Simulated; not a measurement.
A periodic model of amorphous Si30O68 on 4H silicon carbide (0001): Atoms 1 to 120 are the crystal's; the lateral cell is the crystal's, and c was relaxed.

```
C30O34Si45
1.0
    9.28226     0.00000     0.00000
    0.00000    10.71824     0.00000
    0.00000     0.00000    27.99411
C Si O
60 90 68
Direct
  0.99670   0.17100   0.01267
  0.16058   0.43513   0.01108
  0.98724   0.66401   0.02343
  0.15597   0.91497   0.01216
  0.32912   0.17091   0.01520
  0.50834   0.41340   0.01075
  0.34016   0.67189   0.01373
  0.49666   0.91508   0.01228
  0.66027   0.17369   0.01500
  0.83241   0.41644   0.02559
  0.66142   0.67157   0.01863
  0.84175   0.91501   0.01383
  0.99719   0.00371   0.10693
  0.16038   0.25737   0.10324
  0.99762   0.50140   0.11007
  0.16217   0.75129   0.10481
  0.32815   0.00104   0.10276
  0.49583   0.25419   0.10629
  0.33168   0.50314   0.10290
  0.49450   0.75464   0.10851
  0.66412   0.00271   0.10220
  0.82934   0.25137   0.10792
  0.66190   0.50424   0.10694
  0.82706   0.75468   0.10910
  0.16120   0.08829   0.19571
  0.99525   0.33648   0.19777
  0.16229   0.58755   0.19666
  0.99510   0.83693   0.19713
  0.49421   0.08598   0.19507
  0.32695   0.33747   0.19569
  0.49331   0.58675   0.19666
  0.32536   0.83759   0.19661
  0.82682   0.08597   0.19657
  0.66160   0.33695   0.19698
  0.82778   0.58765   0.19775
  0.65976   0.83763   0.19710
  0.99165   0.00383   0.28715
  0.16128   0.25349   0.28762
  0.99313   0.50536   0.28783
  0.15825   0.75345   0.28787
  0.32497   0.00448   0.28656
  0.49349   0.25396   0.28613
  0.32478   0.50271   0.28609
  0.49004   0.75379   0.28668
  0.65884   0.00365   0.28601
  0.82935   0.25460   0.28695
  0.66020   0.50496   0.28606
  0.82545   0.75573   0.28773
  0.99652   0.16759   0.37909
  0.15617   0.41955   0.37823
  0.98567   0.67379   0.38082
  0.15527   0.92026   0.37754
  0.33109   0.17102   0.37977
  0.49380   0.42555   0.37458
  0.32124   0.66351   0.37805
  0.48994   0.92225   0.37627
  0.66554   0.17116   0.37356
  0.82358   0.42378   0.37834
  0.65408   0.67277   0.37564
  0.81818   0.92437   0.38082
  0.99915   0.00192   0.04026
  0.16930   0.25726   0.03157
  0.99564   0.49899   0.04360
  0.16375   0.75077   0.03629
  0.32539   0.00663   0.03134
  0.48814   0.24861   0.03861
  0.33842   0.50176   0.03273
  0.49674   0.75521   0.04262
  0.66612   0.00214   0.03143
  0.82715   0.25143   0.04020
  0.66596   0.50104   0.03861
  0.82718   0.75427   0.04264
  0.16504   0.08963   0.12653
  0.99683   0.33497   0.12977
  0.16515   0.58572   0.12833
  0.99686   0.83637   0.12910
  0.49451   0.08540   0.12589
  0.32755   0.33711   0.12703
  0.49475   0.58601   0.12869
  0.32590   0.83852   0.12829
  0.82812   0.08534   0.12837
  0.66175   0.33647   0.12893
  0.82899   0.58648   0.13007
  0.66133   0.83923   0.12933
  0.99415   0.00409   0.21878
  0.16186   0.25363   0.21919
  0.99491   0.50408   0.21947
  0.16060   0.75337   0.21963
  0.32672   0.00451   0.21827
  0.49344   0.25322   0.21779
  0.32687   0.50310   0.21865
  0.49182   0.75384   0.21873
  0.65995   0.00351   0.21858
  0.82866   0.25347   0.21905
  0.66084   0.50376   0.21876
  0.82731   0.75484   0.21952
  0.99532   0.16929   0.31013
  0.15906   0.42034   0.31002
  0.99045   0.67196   0.31110
  0.15790   0.92079   0.30958
  0.32783   0.17013   0.30988
  0.49317   0.42288   0.30762
  0.32397   0.66727   0.30961
  0.49178   0.92156   0.30857
  0.66225   0.17010   0.30717
  0.82559   0.42209   0.30962
  0.65769   0.67139   0.30851
  0.82348   0.92232   0.31072
  0.98921   0.00039   0.40205
  0.16131   0.25346   0.40077
  0.99070   0.50524   0.40064
  0.15731   0.75260   0.39949
  0.32332   0.00124   0.39965
  0.50489   0.26047   0.39308
  0.32628   0.49326   0.40151
  0.48648   0.75420   0.39589
  0.64896   0.01258   0.40096
  0.82961   0.25556   0.39714
  0.65590   0.50980   0.40002
  0.81254   0.75738   0.40138
  0.44106   0.22571   0.86927
  0.69721   0.65375   0.49444
  0.63901   0.08167   0.68821
  0.92428   0.06587   0.75439
  0.97106   0.99618   0.51881
  0.30084   0.31952   0.49190
  0.51598   0.75115   0.94193
  0.86945   0.70477   0.66889
  0.01163   0.28457   0.82412
  0.95792   0.51629   0.51586
  0.14979   0.89595   0.78305
  0.32453   0.82942   0.47866
  0.55677   0.79056   0.66587
  0.56587   0.17506   0.48861
  0.85055   0.25073   0.51247
  0.81341   0.46787   0.88015
  0.21984   0.49659   0.57408
  0.59053   0.35311   0.95303
  0.43848   0.71917   0.56702
  0.60982   0.67258   0.83712
  0.21114   0.42185   0.75277
  0.85737   0.81320   0.77816
  0.39185   0.18327   0.75882
  0.37287   0.68551   0.75473
  0.96293   0.91954   0.59686
  0.86444   0.16427   0.64767
  0.06906   0.87951   0.95295
  0.18329   0.06560   0.87285
  0.04952   0.59665   0.93771
  0.02124   0.43242   0.66119
  0.97821   0.16787   0.96608
  0.60002   0.93493   0.68327
  0.55515   0.28609   0.44872
  0.01795   0.80551   0.80208
  0.68638   0.21135   0.52906
  0.33575   0.44940   0.45969
  0.35649   0.58934   0.58160
  0.92483   0.56105   0.66253
  0.69007   0.14775   0.63730
  0.15669   0.45047   0.62567
  0.46658   0.79682   0.61661
  0.34921   0.33343   0.74295
  0.21100   0.97924   0.82632
  0.31927   0.97400   0.45881
  0.11082   0.74079   0.92865
  0.36996   0.67755   0.96155
  0.47934   0.33329   0.90587
  0.94633   0.19607   0.78121
  0.17949   0.75810   0.45868
  0.14831   0.47783   0.95927
  0.27820   0.81279   0.76135
  0.96032   0.80244   0.63409
  0.47042   0.71557   0.70746
  0.47719   0.65425   0.79982
  0.46853   0.76218   0.45497
  0.73166   0.75788   0.81101
  0.48653   0.23082   0.81543
  0.53981   0.73896   0.88441
  0.77313   0.76017   0.45964
  0.61635   0.04604   0.45971
  0.87214   0.34997   0.84837
  0.08136   0.40271   0.71397
  0.54750   0.16412   0.72377
  0.92541   0.30478   0.64697
  0.83994   0.92960   0.55321
  0.34400   0.11596   0.88986
  0.89089   0.89544   0.96430
  0.87385   0.75042   0.72491
  0.65593   0.68263   0.96642
  0.90758   0.37947   0.53609
  0.84529   0.25643   0.45522
  0.81340   0.96361   0.77634
  0.98487   0.97932   0.46176
  0.07448   0.99189   0.74294
  0.64792   0.20835   0.96439
  0.09439   0.57075   0.54558
  0.09440   0.93769   0.55689
  0.09218   0.19137   0.86134
  0.96303   0.05202   0.62827
  0.82987   0.61102   0.52869
  0.92627   0.62731   0.97683
  0.72791   0.42483   0.92810
  0.26244   0.56817   0.74960
  0.40337   0.19825   0.50957
  0.12990   0.38506   0.80366
  0.95909   0.55015   0.89082
  0.50267   0.89871   0.95901
  0.96276   0.14518   0.53028
  0.25856   0.37114   0.54467
  0.70181   0.71222   0.65330
  0.58212   0.68848   0.53648
  0.10914   0.97981   0.91187
  0.69289   0.54252   0.84838
  0.65203   0.53552   0.45923
  0.99500   0.50669   0.45947
  0.33852   0.81285   0.53560
  0.82854   0.10683   0.70525
  0.17080   0.25448   0.46033
```

Level of theory: PBE, scalar-relativistic without spin-orbit coupling (plane waves to 420 eV, PAW).

The film was packed at random, melted and quenched on the CHGNet potential while the crystal's atoms were held, annealed with the faces free, and all was then relaxed with DFT. O atoms were pushed apart under 1.9 Å during the dynamics, to hinder bonds among them. The hot cell started wider than the set density and was brought back towards it in steps. It is the lowest in DFT energy of 8 quenches. It is a model cell: composition and starting density were chosen by hand. No dispersion term was used.

Neighbours within C-C 1.78 Å, C-Si 2.19 Å, C-O 1.70 Å, Si-Si 2.60 Å, Si-O 1.98 Å, O-O 1.58 Å count as bonded. Two cations that share two anions don't count as bonded, nor two that share one unless they lie closer than C-C 1.63 Å, C-Si 2.00 Å, Si-Si 2.38 Å.

Problem. Which bonds join crystal and film, and how many per nm² of interface (two interfaces a cell)?

Solution. Si-O: 12 (6.0 per nm²), C-O: 8 (4.0 per nm²), C-Si: 2 (1.0 per nm²).

Problem. Give the coordination and bond lengths of the film's atoms.

Solution. 
| Item | Result |
|---|---|
| Mean coordination of Si | 3.93 (2 with 3, 28 with 4) |
| Mean coordination of O | 2.00 (1 with 1, 66 with 2, 1 with 3) |
| Mean Si-O bond | 1.644 Å (spread 0.043 Å) |
| Bond angle at Si | mean 109.3°, spread 6.9° |
| Bond angle at O | mean 137.2°, spread 19.8° |

Problem. How many Si atoms have 0, 1, 2, 3 and 4 or more oxygen neighbours?

Solution. 0: 48, 1: 12, 3: 4, 4: 26.
